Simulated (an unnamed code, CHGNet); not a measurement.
Al4C3 (R-3m, No. 166), formation enthalpy

Reference value: -0.319 eV/atom (measured, 298 K, copied from a table, unchecked, not corrected to a static lattice; as tabulated in Wang et al. (2021), doi:10.1038/s41598-021-94550-5).

```csv
level (code),value (eV/atom),difference (eV/atom)
CHGNet-r²SCAN (CHGNet),-0.282,+0.037
LDA (unnamed code),-0.141,+0.178
PBE (unnamed code),-0.091,+0.228
PBEsol (unnamed code),-0.095,+0.224
r²SCAN (unnamed code),-0.221,+0.098
HSE06 (unnamed code),-0.182,+0.137
PBE0 (unnamed code),-0.197,+0.122
```

The best agreement in this table is that of CHGNet-r²SCAN (+0.037 eV/atom). Farthest off: PBE (+0.228 eV/atom), PBEsol (+0.224 eV/atom).

The reference has no zero-point or thermal correction, while the calculations are for a static lattice, so the differences are not the levels' errors alone.  Each level is taken at its own relaxed cell. Cutoffs and k meshes differ between the levels. The unnamed code's density-functional and Hartree–Fock values are scalar-relativistic unless marked +SOC, with PAW data made under PBE.

Machine-learned potentials (CHGNet-r²SCAN) are trained on DFT data, which may include these solids.

Differences are worked out from the printed values.

The unnamed code is a first-principles code.
